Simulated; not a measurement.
**Cs2AgBiBr6: response to strain**

The parent structure is Cs2AgBiBr6 (space group Fm-3m, No. 225; a = 11.4791 Å). Axes: x, y, z lie along the cube axes.

Strains are applied to the cell and any free atomic positions relax; under biaxial strain the out-of-plane vector relaxes too.

Level of theory: Kohn–Sham DFT with the PBE functional, run with PAW and 420 eV plane waves, no spin-orbit coupling.

Candidates:
(a) biaxial strain +0.75 %, plane normal [001], relaxed out of plane
(b) biaxial strain +2.25 %, plane normal [001], relaxed out of plane
(c) biaxial strain +3.00 %, plane normal [001], relaxed out of plane
(d) biaxial strain +1.50 %, plane normal [001], relaxed out of plane

Order them by out-of-plane strain, highest first.

(a) biaxial strain +0.75 %, plane normal [001], relaxed out of plane (-0.73 %), (d) biaxial strain +1.50 %, plane normal [001], relaxed out of plane (-1.37 %), (b) biaxial strain +2.25 %, plane normal [001], relaxed out of plane (-1.95 %), (c) biaxial strain +3.00 %, plane normal [001], relaxed out of plane (-2.48 %)

No phonon test of stability was made.
